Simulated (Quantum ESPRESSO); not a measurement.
# Variants of one calculation on TiMoC2 (R-3m, 4 atoms in the cell)

```xyz
4
Lattice="1.5321 -0.8846 5.0567 0.0000 1.7691 5.0567 -1.5321 -0.8846 5.0567" Properties=species:S:1:pos:R:3 pbc="T T T"
Ti     0.0000     0.0000     0.0000
Mo     0.0000     0.0000     7.5851
C      0.0000     0.0000    11.3552
C      0.0000     0.0000     3.8149
```

Base run A: PBEsol, GBRV 1.5 ultrasoft (PBESOL) pseudopotentials run with Quantum ESPRESSO, self-consistent single point.

Its settings: ecutwfc = 50 Ry; ecutrho = 400 Ry; occupations = smearing; smearing = mp; degauss = 0.0073499 Ry; potentials = {Ti: ti_pbesol_v1.4.uspp.F.UPF, Mo: mo_pbesol_v1.uspp.F.UPF, C: c_pbesol_v1.2.uspp.F.UPF}; K_POINTS = automatic 11 11 11 0 0 0; conv_thr = 1e-11 Ry.

The starting cell comes from a database of computed structures (which also holds hypothetical and non-ambient phases and stackings), without a prior relaxation at this level. Spin polarisation is off. In the base run, with a pressure of about -10 GPa the cell is away from its equilibrium volume at this level.

ΔF is the free energy per atom less that of run A. 

```csv
run,change,ΔF (meV/atom),pressure (GPa),largest force (eV/Å),k-points
A,base,0.00,-9.97,0.202,146
B,degauss: 0.0073499 Ry → 0.0036749 Ry,0.00,-9.97,0.201,146
C,K_POINTS: automatic 11 11 11 0 0 0 → automatic 4 4 4 0 0 0,41.7,-8.80,0.219,13
D,degauss: 0.0073499 Ry → 0.000146997 Ry,0.05,-9.98,0.193,146
E,diago_david_ndim: default → 3,0.00,-9.97,0.202,146
F,mixing_ndim: default → 4,0.00,-9.97,0.202,146
G,mixing_beta: default → 0.5; mixing_mode: default → TF,0.00,-9.97,0.202,146
```

Run D against A: The free energy hardly moves (within 1 meV/atom), the pressure moves little (-9.97 to -9.98 GPa) and the largest force goes from 0.202 to 0.193 eV/Å.

Run C against A: The free energy rises by 41.7 meV/atom, the pressure goes from -9.97 to -8.80 GPa and the largest force goes from 0.202 to 0.219 eV/Å.
